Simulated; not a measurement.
Band offset of ZnS/ZnSe (001) on ZnS by the potential line-up, from a (001) superlattice of 7 double layers of ZnS and 5 of ZnSe (both in the zinc blende type), in-plane lattice that of ZnS; the cell holds Zn12S7Se5. Offsets are the edge of ZnSe less that of ZnS.

Methods: PBE (plane waves to 420 eV, PAW); HSE06 (plane waves to 420 eV, PAW). Geometries and values that name no level are of the first. No spin–orbit coupling; PBE gaps are too small against experiment. Its k-point mesh 6×6×1, Fermi–Dirac width 0.01 eV. HSE06 ran on meshes of its own (5×5×4); its edges and gaps are taken over the mesh and over extra points off it, mostly where PBE has its edges.

| quantity (eV) | ZnS | ZnSe |
|---|---|---|
| valence edge over the bulk's mean potential (HSE06) | 1.463 | 1.304 |
| conduction edge over the same (HSE06) | 4.689 | 3.562 |

In the superlattice the mean electrostatic potential energy in ZnSe lies +0.909 eV against that in ZnS (PBE).

### Question
Work out the offsets.

### Answer
Valence: 1.304 − (1.463) + (+0.909) = +0.75 eV. Conduction: 3.562 − (4.689) + (+0.909) = -0.22 eV.
